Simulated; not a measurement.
Consider a zigzag WSe2 nanoribbon, N = 5, bare edges.

These are PBE (plane waves to 420 eV, PAW) values and carry that method's errors. Mesh 1×1×20. Collinear spin, started with opposed moments; that order wasn't kept, but a net moment remains, with the Se edge polarised. Other magnetic orders weren't compared. One-dimensional cell, images about 11 Å apart. A hypothetical model, cut from the flat sheet. Symmetry and one short period hold its shape; lower forms weren't sought. Values not marked SOC lack spin–orbit coupling. Fermi–Dirac width 0.05 eV. The two edges differ, and the field of the images 11 Å away isn't corrected. Buckling under compression is shut out by symmetry and the short period.

Task: What do the calculations give?

Result: 
| Property | Result |
|---|---|
| period along the axis (15 atoms) | 3.284 Å |
| largest distance between nuclei across the axis | 12.28 Å |
| edge energy against the flat WSe2 sheet, per length of edge, mean of the two edges | +0.619 eV/Å |
| net spin moment | 0.43 μB a period |
| PBE gap | none (under 0.01 eV) |
| axial stiffness dF/dε | 155 nN |
